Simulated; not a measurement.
Method: PBE (plane waves to 420 eV, PAW).

Plane-averaged electrostatic potential energy along the normal, in eV from the Fermi level, for a constructed model of the (111) surface of fcc Ni, ferromagnetic, from a spin-polarised start, a layer of Mn in place of the second plane (bottom of the slab: a bare face, its two planes held):

```
z (Å)  V (eV)
-----  ------
3.83     5.07
4.12     5.07
4.42     5.06
4.71     5.06
5.01     5.05
5.30     5.03
5.59     5.00
5.89     4.91
6.18     4.73
6.48     4.35
6.77     3.52
7.07     1.73
7.36    -3.37
7.66   -12.84
7.95   -19.86
8.24   -19.37
8.54   -11.75
8.83    -2.94
9.13    -0.28
9.42    -4.67
9.72   -13.99
10.01  -20.32
10.31  -19.03
10.60  -10.99
10.89   -2.48
11.19   -0.48
11.48   -5.61
11.78  -14.94
12.07  -20.51
12.37  -18.25
12.66   -9.72
12.96   -1.69
13.25   -0.27
13.54   -5.50
13.84  -14.87
14.13  -20.48
14.43  -18.36
14.72   -9.99
15.02   -2.28
15.31   -1.72
15.61   -7.98
15.90  -16.13
16.19  -19.75
16.49  -17.53
16.78  -10.12
17.08   -2.73
17.37   -1.78
17.67   -8.42
17.96  -17.25
18.26  -20.68
18.55  -16.11
18.84   -6.76
19.14    0.35
19.43    2.82
19.73    3.91
20.02    4.42
20.32    4.66
20.61    4.77
20.91    4.83
21.20    4.85
21.49    4.86
21.79    4.87
22.08    4.87
22.38    4.87
22.67    4.87
```

Model: 6-atom slab, 10.3 Å thick at the start (thin: gaps and levels are the slab's own), 17x17x1 mesh, Fermi-Dirac 0.1 eV, dipole correction, 2 atoms held, the rest relaxed; symmetry of the start imposed; spin-polarised, with the Mn moment started against those of Ni, and ending not ferromagnetic but in a mixed order: Mn (1.6 μB) and the Ni plane over it (0.5 μB) point against the three lowest Ni planes (0.5 to 0.7 μB each), which leaves about 0.4 μB a cell; orders that need a larger cell were not tried, no spin-orbit, no U. In PBE it lies 0.01 eV a 1x1 cell over the lowest computed structure of the same composition (the same layer of Mn, from other starting moments).

The vacuum level lies 4.87 eV above the Fermi level over the top face and 5.07 eV above it under the bottom face.
